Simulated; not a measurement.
Given:

End structure of Cl on the 1x1 (0001) surface of hcp Ru, one in a 2x2 cell, started at the site 'hollow Ru-Ru-Ru':

```xyz
17
Lattice="5.4428 0.0000 0.0000 -2.7214 4.7136 0.0000 0.0000 0.0000 25.5000" Properties=species:S:1:pos:R:3 pbc="T T T"
Ru     1.3607     0.7856     9.5965
Ru     0.0000     3.1424     9.5965
Ru     4.0821     0.7856     9.5965
Ru     2.7214     3.1424     9.5965
Ru     0.0000     1.5712    11.6704
Ru    -1.3607     3.9280    11.6704
Ru     2.7214     1.5712    11.6704
Ru     1.3607     3.9280    11.6704
Ru     1.3658     0.7886    13.8285
Ru     0.0000     3.1424    13.8530
Ru     4.0770     0.7886    13.8285
Ru     2.7214     3.1365    13.8285
Ru     0.0000     1.5523    15.9048
Ru    -1.3771     3.9375    15.9048
Ru     2.7214     1.5712    15.8847
Ru     1.3771     3.9375    15.9048
Cl     0.0000     0.0000    17.8561
```

Slab: 17 atoms, 6.3 Å thick at the start under the adsorbate (thin: gaps and levels are the slab's own); k 6x6x1, smearing 0.1 eV, dipole-corrected; single point; on the structure that PBE left under its start's symmetry; no spin, no spin-orbit, no U, no dispersion correction. At the end it is bonded to 3 Ru. In PBE it is, or lies within 0.03 eV of, the lowest of the starts that converged; the order may differ at this level.

A negative adsorption energy means that the adsorbate is more stable on the surface than in its reference.

### Question
Give the adsorption energy against ½ Cl2(g) at the same level at the level r2SCAN, at the PBE geometry.

### Answer
-2.66 eV

### Question
What is the computed change of the step from the bottom to the top vacuum level, against the clean slab (r2SCAN, at the PBE geometry)?

### Answer
-0.022 eV

### Question
What is the computed work function of the top face (r2SCAN, at the PBE geometry)?

### Answer
4.91 eV
